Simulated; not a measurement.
Rb: response to strain

The parent structure is Rb in the bcc (W type) structure (space group Im-3m, No. 229; relaxed with 0.1 eV smearing).

```yaml
crystal:
  lattice:
    - [-2.78564, 2.78564, 2.78564]
    - [2.78564, -2.78564, 2.78564]
    - [2.78564, 2.78564, -2.78564]
  atoms:
    - { symbol: Rb, position: [0.00000, 0.00000, 0.00000] }
```

Strains are applied to the cell and any free atomic positions relax.

All numbers come from PBEsol, no spin-orbit coupling.

Notes on the quantities. energy relative to the base: free energy F.

```csv
isotropic strain (%),energy relative to the base (meV/atom)
-3,6.9
-2.5,4.7
-1.5,1.7
-1,0.7
0,0.0
0.5,0.2
2,2.7
2.5,?
3,5.8
```

Fit ΔE = Aε² + Bε³ (ε in %) to the rows shown and predict the withheld row.

Least squares on the printed values gives A = 0.706 and B = -0.020 meV/atom (largest residual 0.0 meV/atom); this predicts 4.1 meV/atom, and the run gives 4.1 meV/atom, in agreement.

No phonon test of stability was made. All final runs are without spin polarisation.
